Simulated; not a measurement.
BeS under load (space group Imm2), the program with PBEsol with spin-orbit coupling, rigid bands. Condition of this run: uniaxial stress along [110] of -1 GPa (compression positive) (the target of the relaxation). Band gap 2.84 eV, N_c = 9.07e18 cm⁻³ and N_v = 2.79e19 cm⁻³ at 300 K, conductivity masses along z (a = (0.01, 2.43, 2.41) Å; b = (2.43, 0.01, 2.41) Å; c = (2.43, 2.43, 0.00) Å) of 0.539 mₑ (electrons) and 0.751 mₑ (holes). Take k_BT = 0.02585 eV.

Find the intrinsic carrier density and the intrinsic Fermi level.

n_i = √(N_c N_v) exp(−E_g/2k_BT) = 1.59e19 × exp(−54.93) = 2.2e-5 cm⁻³. The level lies (k_BT/2) ln(N_v/N_c) = 15 meV from mid-gap (positive towards the conduction band). Each 0.1 eV added to the gap lowers n_i by a factor of 6.9.

What thermal injection velocity √(2k_BT/πm) limits a ballistic channel along the direction named?

7.33e6 cm/s for electrons and 6.21e6 cm/s for holes, a ratio of √(m_h/m_e) = 1.18, for dilute carriers.

A film of it is 8 nm thick, with its normal along the direction named. Estimate the confinement energies in an infinite well.

ħ²π²/(2m t²) = 0.376 eV·nm²/(m/mₑ × t²) gives 10.9 meV for electrons and 7.82 meV for holes, so the gap would widen to about 2.86 eV. Finite barriers and nonparabolic bands lower this, and with several valleys or bands the heaviest mass along the normal sets the lowest level, not this average.

Rigid bands with the computed gap; masses take one relaxation time for all states.
